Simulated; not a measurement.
The starting structures come from a database of crystals and need not be the phases stable at ambient conditions.

Crystal: InSe (R3m, not sure to be the ambient phase, 4 atoms a cell, 29.3 Å³ an atom); planes in its conventional cell.

Method: r2SCAN (plane waves, PAW).

The gap is the functional's own. No spin-orbit coupling. Mid-gap values are interpolated on the energy grid.

```csv
plane,area of the cell (Å²),mid-gap κ (1/Å),largest κ in the gap (1/Å)
(110),58.1,0.10,0.12
(001),14.1,[?],[?]
```

Problem. The slowest decay depends on the direction. Supply the withheld values.

Solution. 
- (001), mid-gap κ (1/Å): 0.06
- (001), largest κ in the gap (1/Å): 0.06
